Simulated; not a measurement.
# PbTe under a change: isotropic strain +5.36 %

The reference is PbTe in the rock salt structure (space group Fm-3m, No. 225; a = 6.5697 Å).

Perturbation: an isotropic linear strain of +5.36 %; the atoms relax in the strained cell.

All numbers come from an electronic-structure code, PBE, PAW, cutoff 420 eV, no spin-orbit coupling. k-mesh 9×9×9 (Γ-centred); smearing 0.05 eV (Fermi–Dirac).

- Volume per atom: 41.45 Å³ (base 35.44 Å³)
- Space group: Fm-3m (No. 225) (base Fm-3m (No. 225))
- Shortest interatomic distance: 3.461 Å (base 3.285 Å)
- Energy relative to the base (free energy F): +92 meV/atom
- Pressure: -4.23 GPa (base -0.01 GPa)
- Band gap: 1.03 eV (base 0.83 eV)
- Gap character: direct at L (base direct at L)
- Width of the top valence band: 1.76 eV (base 2.52 eV)
- Electron mass: 0.38 mₑ along k, 0.12 mₑ across (at L) (base 0.31 mₑ along k, 0.11 mₑ across (at L))
- Hole mass: 0.76 mₑ along k, 0.15 mₑ across (at L) (base 0.49 mₑ along k, 0.092 mₑ across (at L))
- Valley order (the lowest conduction-band minima on the path, energy above the VBM, named in the base's zone): L along ⟨111⟩ 1.03 eV; a point along ⟨110⟩, about 0.6 Å⁻¹ from Γ 1.49 eV; a point along ⟨100⟩, about 0.3 Å⁻¹ from Γ 1.85 eV (base L along ⟨111⟩ 0.83 eV; a point along ⟨110⟩, about 0.5 Å⁻¹ from Γ 1.36 eV; a point along ⟨100⟩, about 0.3 Å⁻¹ from Γ 1.81 eV)

Final structure:

```
PbTe
1.0
    0.00000     3.46090     3.46090
    3.46090     0.00000     3.46090
    3.46090     3.46090     0.00000
Te Pb
1 1
Cartesian
  0.00000   0.00000   0.00000
  3.46090   3.46090   3.46090
```

With Pb and Te present, leaving out spin-orbit coupling can change the band edges. Effective masses come from finite differences of ±0.01 Å⁻¹. Along k means along the line from Γ to the band edge. No phonon test of stability was made.
